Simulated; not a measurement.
Hypothetical rock salt GaAs, point defects

Consider a 16-atom supercell of GaAs in the rock salt structure (space group Fm-3m, No. 225; a = 5.392 Å; a hypothetical phase, not in the database extracts checked) at its relaxed geometry.

One neutral defect a cell, atoms relaxed at fixed cell.

The values are results of PBE, PAW, 420 eV (without spin-orbit coupling), not measurements.

| change | largest displacement of a host atom from its site in the perfect cell | pressure |
|---|---|---|
| perfect supercell | – | 0.1 GPa |
| Ga on a As site (antisite) | 0.11 Å | [?] |
| H interstitial (started 2.11 Å from the nearest host atom), symmetric start | 0.26 Å | 1.2 GPa |
| Zn on a Ga site | 0.02 Å | -0.5 GPa |
| As on a Ga site (antisite) | 0.01 Å | [?] |

**Question.** What belongs in the blanks?

**Answer.** 
- Ga on a As site (antisite), pressure: 0.8 GPa
- As on a Ga site (antisite), pressure: 0.4 GPa

The cell is small, so the values are those of an ordered compound at a high defect concentration; dilute-limit values will differ. Defects with a symmetric start kept the site's symmetry and may sit on a saddle; the others started slightly shaken (by 0.02 Å), so displacements of 0.02 Å or less may be left over from the shake and mean only that the host atoms hardly move. All final runs are without spin polarisation.
